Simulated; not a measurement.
Consider MoS$_{2}$ in the 3R-MoS2 type structure (space group R3m, No. 160; a = 3.153 Å, c = 17.991 Å (hexagonal axes)).

Perturbation: the layers are restacked (two layers a cell, second turned by 180° and shifted by (a₁+a₂)/3, start P6_3/mmc; shifts [u, v] are in units of the layer's in-plane vectors (at 120° in hexagonal layers), while a₁, a₂ are such vectors taken at 60°) and relaxed. Sulfur then sits directly over sulfur between the layers (c = 13.23 Å): a hypothetical stacking held by symmetry, not the natural 2H polytype, which has the same space group.

Levels (PAW): PBE-D3(BJ) (420 eV, no SOC); r2SCAN (500 eV, no spin-orbit coupling); HSE06 (420 eV, no spin-orbit coupling); PBE+SOC (420 eV, spin-orbit coupling included).

One geometry, relaxed with PBE-D3(BJ), under each level:

The valence-band top lists the three highest levels at Γ (Kramers pairs under SOC), from the VBM.

```tsv
level	band gap	valence-band top at Γ
PBE-D3(BJ)	1.19 eV	0.00, -0.97, -1.48 eV
r2SCAN	1.29 eV	–
HSE06	1.77 eV	–
PBE+SOC	1.18 eV	0.00, -0.96, -1.48 eV
```

The other levels were not relaxed again; they use the same geometry. HSE06 gaps are upper bounds (no full band path). Differences between runs with and without spin-orbit coupling are approximate. Relaxations keep the symmetry of their start, so a distortion to a lower symmetry or another phase is not found.
